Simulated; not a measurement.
W: response to strain

The parent structure is W in the bcc (W type) structure (space group Im-3m, No. 229; relaxed with 0.1 eV smearing).

```xyz
1
Lattice="-1.5919 1.5919 1.5919 1.5919 -1.5919 1.5919 1.5919 1.5919 -1.5919" Properties=species:S:1:pos:R:3 pbc="T T T"
W      0.0000     0.0000     0.0000
```

Cartesian axes are those of the cell as printed.

Strains are applied to the cell and any free atomic positions relax; under biaxial strain the out-of-plane vector relaxes too.

Level of theory: PBE/PAW, scalar-relativistic without spin-orbit coupling.

Notes on the quantities. energy relative to the base: free energy F; pressure: mean of the normal stresses, compression positive.

```json
[
 {"variant": "base", "energy relative to the base": "0 meV/atom", "space group": "Im-3m (No. 229)", "volume per atom": "16.14 Å³", "pressure": "0.0 GPa"},
 {"variant": "biaxial strain −0.99 %, plane normal [001], relaxed out of plane", "energy relative to the base": "…", "space group": "I4/mmm (No. 139)", "volume per atom": "15.95 Å³", "pressure": "3.7 GPa"},
 {"variant": "biaxial strain −0.57 %, plane normal [110], relaxed out of plane", "energy relative to the base": "+1.8 meV/atom", "space group": "Fmmm (No. 69)", "volume per atom": "16.03 Å³", "pressure": "2.1 GPa"},
 {"variant": "biaxial strain +0.14 %, plane normal [110], relaxed out of plane", "energy relative to the base": "+0.1 meV/atom", "space group": "Fmmm (No. 69)", "volume per atom": "16.16 Å³", "pressure": "-0.5 GPa"},
 {"variant": "biaxial strain +0.31 %, plane normal [110], relaxed out of plane", "energy relative to the base": "+0.5 meV/atom", "space group": "Fmmm (No. 69)", "volume per atom": "…", "pressure": "-1.1 GPa"},
 {"variant": "isotropic strain −3.46 %", "energy relative to the base": "+184 meV/atom", "space group": "Im-3m (No. 229)", "volume per atom": "14.52 Å³", "pressure": "39.8 GPa"},
 {"variant": "isotropic strain +2.55 %", "energy relative to the base": "…", "space group": "Im-3m (No. 229)", "volume per atom": "17.40 Å³", "pressure": "-19.5 GPa"},
 {"variant": "isotropic strain +3.54 %", "energy relative to the base": "+154 meV/atom", "space group": "Im-3m (No. 229)", "volume per atom": "17.91 Å³", "pressure": "-25.3 GPa"},
 {"variant": "uniaxial strain ε_xx = −0.73 %", "energy relative to the base": "+1.4 meV/atom", "space group": "I4/mmm (No. 139)", "volume per atom": "16.02 Å³", "pressure": "2.3 GPa"},
 {"variant": "uniaxial strain ε_zz = +0.76 %", "energy relative to the base": "+1.5 meV/atom", "space group": "I4/mmm (No. 139)", "volume per atom": "16.26 Å³", "pressure": "-2.2 GPa"}
]
```

Some entries are withheld; estimate them.


- biaxial strain −0.99 %, plane normal [001], relaxed out of plane, energy relative to the base: +5.5 meV/atom
- biaxial strain +0.31 %, plane normal [110], relaxed out of plane, volume per atom: 16.19 Å³
- isotropic strain +2.55 %, energy relative to the base: +82 meV/atom

Stability against distortions was not tested. The final runs are not spin-polarised.
